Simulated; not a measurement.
HfSiO4 (I4₁/amd, No. 141, 12 atoms in the cell; start COD 9000852), treated with dielectric-dependent PBEsol hybrid (PAW).

Run with plane-wave cutoff 460 eV, 6×6×6 k mesh, Fermi–Dirac smearing 0.01 eV, exact-exchange fraction 0.250 as found, scalar-relativistic PAW data made under PBE.

Cell (measured lattice):

```xyz
12
Lattice="-3.2862 3.2862 2.9816 3.2862 -3.2862 2.9816 3.2862 3.2862 -2.9816" Properties=species:S:1:pos:R:3 pbc="T T T"
Hf     0.0000     3.2863     1.4908
Hf     0.0000     0.0000     0.0000
Si     3.2862     0.0000     1.4908
Si     0.0000     0.0000     2.9816
O      3.2862     2.0736    -1.0746
O      4.4989     0.0000     0.4162
O      0.0000     1.2126     1.9070
O      2.0736     0.0000     0.4162
O      3.2862     1.2126     2.5654
O      1.2126     0.0000     4.0562
O      3.2863    -1.2126     2.5654
O      2.0736     3.2863     1.0746
```

Question: Give the computed band gap, smallest direct gap on the k points sampled and Γ–Γ gap.

Answer: 
* **band gap**: 7.95 eV
* **smallest direct gap on the k points sampled**: 8.36 eV
* **Γ–Γ gap**: 8.44 eV

Note: this is hafnon, the zircon-type phase stable at ambient conditions; cell and atoms aren't relaxed at this level (largest force component 0.08 eV/Å, pressure -3.5 GPa).

Spin–orbit coupling is not included.

The computed numbers hold no vibrational or temperature effects.
